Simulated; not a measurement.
A 32-atom cell of (Si,Ge) started in the diamond structure, site fractions Si 0.250, Ge 0.750, short-range order 0.00 among the nearest mixed sites (0 is random, a negative value favours unlike neighbours), space group P1 at the end. The mixed sublattice has 32 sites.

The mixing enthalpy is taken against the end members in the diamond type, relaxed in the same cell and mesh.

Computed with PBE (plane waves to 420 eV, PAW). Scalar-relativistic, without spin–orbit coupling; PBE gaps are too small against experiment. Its k-point mesh 3×3×3, Fermi–Dirac width 0.01 eV.

```csv
cell,energy at zero smearing (eV)
Si,-20345.921
Ge,-137439.454
Ge3Si,-108165.649
```

Problem. Work out the mixing enthalpy per mixed site and the interaction parameter Ω of a regular solution.

Solution. With x = 24/32 of the second end member, ΔH = [-108165.649 − 8/32 × (-20345.921) − 24/32 × (-137439.454)] / 32 = 13.2 meV against the separate end members. Ω = ΔH / x(1 − x) = 70 meV, which puts the top of the miscibility gap of this model at Ω / 2k = 410 K.
